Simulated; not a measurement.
# SnO2: response to strain

Base system: SnO₂ in the rutile structure (space group P4_2/mnm, No. 136; a = 4.8276 Å, c = 3.2379 Å). Axes: x, y, z lie along a, b, c of the conventional cell.

Strains are applied to the cell and any free atomic positions relax; under stress the whole cell relaxes.

Level of theory: PBE (plane waves to 420 eV, PAW, no spin-orbit coupling), earlier PAW set.

Notes on the quantities. energy relative to the base: free energy F.

```csv
case,band gap,space group,volume per atom,energy relative to the base
base,0.68 eV,P4_2/mnm (No. 136),12.58 Å³,0 meV/atom
isotropic strain +3.67 %,zero,P4_2/mnm (No. 136),14.01 Å³,[?]
uniaxial strain ε_zz = −0.67 %,0.77 eV,P4_2/mnm (No. 136),12.49 Å³,[?]
uniaxial strain ε_zz = +3.48 %,0.21 eV,P4_2/mnm (No. 136),13.01 Å³,+16 meV/atom
"uniaxial stress, 8 GPa tension along x",0.76 eV,Pnnm (No. 58),[?],+21 meV/atom
tensor shear ε_yz = +3.83 %,0.67 eV,P2_1/c (No. 14),12.56 Å³,+19 meV/atom
"uniaxial stress, 3 GPa tension along z",0.60 eV,P4_2/mnm (No. 136),12.61 Å³,+1.3 meV/atom
```

Problem. What belongs in the blanks?

Solution. 
- isotropic strain +3.67 %, energy relative to the base: +72 meV/atom
- uniaxial strain ε_zz = −0.67 %, energy relative to the base: +0.7 meV/atom
- uniaxial stress, 8 GPa tension along x, volume per atom: 12.81 Å³

Stability under load was not tested beyond the relaxation. The final runs are not spin-polarised. Gaps under 0.05 eV, about the width of the smearing, are given as zero. A zero or small gap of SnO2 under isotropic strain +3.67 % and SnO2 under uniaxial strain ε_zz = +3.48 % can be the functional's error rather than a property of the material.

The program is a first-principles code.
